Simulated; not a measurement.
Band offsets of SrZrO3 less SrTiO3 at a (001) junction, both in the cubic perovskite type (SrZrO3 held in this type, which need not be the stable form; untilted and non-polar, as the cell's symmetry holds it, where a distortion can lie lower) on the lattice of SrTiO3 strained by +1 %, plain interfaces, from a 4/4 superlattice relaxed at PBE. Every level ran on that geometry; hybrids on coarser meshes.

Methods: PBE (plane waves to 420 eV, PAW); HSE06 (plane waves to 420 eV, PAW). Geometries and values that name no level are of the first. No spin–orbit coupling; the runs are not spin-polarised; PBE gaps are too small against experiment. Its k-point mesh 6×6×1, Fermi–Dirac width 0.01 eV. HSE06 ran on meshes of its own (5×5×5, 4×4×1); its edges and gaps are taken over the mesh and over extra points off it, mostly where PBE has its edges.

```tsv
level	valence offset (eV)	conduction offset (eV)	alignment
PBE	-0.12	–	–
HSE06 edges, PBE line-up	(withheld)	(withheld)	(withheld)
HSE06	(withheld)	(withheld)	–
```

Problem. Complete the blanks.

Solution. 
- HSE06 edges, PBE line-up, valence offset (eV): -0.15
- HSE06 edges, PBE line-up, conduction offset (eV): +1.46
- HSE06 edges, PBE line-up, alignment: type I
- HSE06, valence offset (eV): -0.10
- HSE06, conduction offset (eV): +1.50

Against the last row, PBE's valence offset differs by -0.02 eV (PBE less that row).
